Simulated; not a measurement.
Band offset of AlAs/ZnSe (110) on Ge by the potential line-up, from a (110) superlattice of 10 layers of AlAs and 6 of ZnSe (both in the zinc blende type), in-plane lattice that of Ge; the cell holds Al10As10Zn6Se6; the substrate's cell, relaxed on its own mesh, departs from cubic by 0.3 %. Offsets are the edge of ZnSe less that of AlAs.

Levels used, each named beside its values: PBE (plane waves to 420 eV, PAW); HSE06 (plane waves to 420 eV, PAW). Geometries and values that name no level are of the first. Scalar-relativistic, without spin–orbit coupling; PBE gaps are too small against experiment. Its k-point mesh 6×4×1, Fermi–Dirac width 0.01 eV. HSE06 ran on meshes of its own (5×4×5); its edges and gaps are taken over the mesh and over extra points off it, mostly where PBE has its edges.

```
quantity (eV)                                         AlAs   ZnSe
---------------------------------------------------  -----  -----
valence edge over the bulk's mean potential (HSE06)  0.601  0.712
conduction edge over the same (HSE06)                2.706  2.915
```

In the superlattice the mean electrostatic potential energy in ZnSe lies -0.754 eV against that in AlAs (PBE).

Q: Work out the offsets and the type of alignment.

A: Valence: 0.712 − (0.601) + (-0.754) = -0.643 eV. Conduction: 2.915 − (2.706) + (-0.754) = -0.545 eV. The junction is type II (staggered).
